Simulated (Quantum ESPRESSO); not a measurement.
Short convergence ladders for NaBr (Fm-3m, 2 atoms in the cell)

```yaml
crystal:
  lattice:
    - [0.00000, 2.97008, 2.97008]
    - [2.97008, 0.00000, 2.97008]
    - [2.97008, 2.97008, 0.00000]
  atoms:
    - { symbol: Na, position: [0.00000, 0.00000, 0.00000] }
    - { symbol: Br, position: [0.50000, 0.50000, 0.50000] }
```

Base method: PBE, PseudoDojo standard norm-conserving (PBE) pseudopotentials (plane waves; Quantum ESPRESSO).

Base settings: ecutwfc = 90 Ry; occupations = smearing; smearing = fermi-dirac; degauss = 0.00147 Ry; potentials = {Na: Na.upf, Br: Br.upf}; K_POINTS = automatic 7 7 7 0 0 0; conv_thr = 1e-11 Ry; mixing_beta = 0.7.

**Zone-centre phonons against the cutoff**

In this ladder: occupations = fixed; smearing = default; degauss = default; nbnd = 12; ph.x.tr2_ph = 1e-14; ph.x.fildyn = dyn.G; ph.x.epsil = true; dynmat.x.fildyn = dyn.G; dynmat.x.asr = crystal.

The mesh stays at the base's, so the ladder's end is converged at best in this setting alone.

Frequencies are those of the unrelaxed cell, without the LO-TO term of polar crystals.

Only quantities that move along the ladder and can be compared are tabulated.

| ecutwfc | highest zone-centre frequency (cm⁻¹) | largest Born charge (mean of the diagonal) (e) |
|---|---|---|
| 45 Ry | 154.8 | 1.163 |
| 54 Ry | 153.6 | 1.140 |
| 63 Ry | 151.8 | 1.134 |
| 90 Ry | 151.6 | 1.131 |
| 135 Ry | 143.2 | 1.130 |

Coarsest ecutwfc that holds the highest zone-centre frequency within 5 cm⁻¹: not settled: the last two steps still differ by 8.4 cm⁻¹, over half the tolerance, so the ladder does not show it.

Coarsest ecutwfc that holds the largest Born charge (mean of the diagonal) within 0.005 e of the last step, with all finer ones: 63 Ry; the step before is off by 0.010 e.

Agreement between neighbours does not prove convergence: the highest zone-centre frequency is nearly flat from 63 Ry to 90 Ry, then drops by 8.4 cm⁻¹, while the Born charge hardly moves. The charge-density cutoff rises with ecutwfc (it is four times as high), so this ladder cannot tell the effect of the wavefunction basis from that of the real-space grid, to which GGA phonons can be sensitive.

**Zone-centre phonons against the SCF threshold**

In this ladder: occupations = fixed; smearing = default; degauss = default; nbnd = 12; ph.x.tr2_ph = 1e-14; ph.x.fildyn = dyn.G; ph.x.epsil = true; dynmat.x.fildyn = dyn.G; dynmat.x.asr = crystal.

The mesh stays at the base's, so the ladder's end is converged at best in this setting alone.

Frequencies are those of the unrelaxed cell, without the LO-TO term of polar crystals.

Only quantities that move along the ladder and can be compared are tabulated.

| conv_thr | highest zone-centre frequency (cm⁻¹) |
|---|---|
| 7.3e-05 Ry | 138.5 |
| 7.3e-07 Ry | 151.4 |
| 7.3e-09 Ry | 151.2 |
| 7.3e-11 Ry | 151.5 |
| 7.3e-13 Ry | 151.6 |

Coarsest conv_thr that holds the highest zone-centre frequency within 2 cm⁻¹ of the last step, with all finer ones: 7.3e-07 Ry; the step before is off by 13 cm⁻¹.

On the base run: the starting cell has typed, rounded lattice constants, without a prior relaxation at this level. Its lattice was rescaled by up to half a per cent.
